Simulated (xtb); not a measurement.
xtb 6.7.1, GFN2-xTB: Ti(OH)(NMe2)3(HNMe2) (C[N](C)[Ti]([OH])([N](C)C)([N](C)C)<-[NH](C)C), 40 atoms. The geometry is a generated start, not checked to be a minimum at this level.

```
Property                                                                                                        Value
------------------------  -------------------------------------------------------------------------------------------
method                                                                                                       GFN2-xTB
--acc                                                                                                     1 (default)
--etemp (K)                                                                                             300 (default)
detailed input (--input)  none: ANC optimiser, Lindh (1995) Hessian, microcycle=20, maxdispl=1.0, hlow=0.01 (default)
basis functions                                                                                                    88
valence electrons                                                                                                  88
```

Charge 0 and multiplicity 1 are set for this test and not shown to be the ground state.

The structure is relaxed from this start with --opt LEVEL for the levels crude, sloppy, loose, lax, normal, tight, vtight, extreme, once each. Up to the end of the extreme run atoms move by at most 0.58 Å along an axis.

Problem. What is the loosest level that ends within 20 meV of the extreme run, and how many cycles does it take?

Solution. lax: 24 cycles against 44, ending 1.8 meV above.

| level | cycles | energy above the extreme run (meV) | gradient norm (eV/Å) |
|---|---|---|---|
| crude | 1 | 36 | 0.20 |
| sloppy | 1 | 36 | 0.20 |
| loose | 1 | 36 | 0.20 |
| lax | 24 | 1.8 | 0.099 |
| normal | 30 | 0.33 | 0.023 |
| tight | 36 | 0.059 | 0.0068 |
| vtight | 44 | under 0.01 | 0.0022 |
| extreme | 44 | — | 0.0022 |
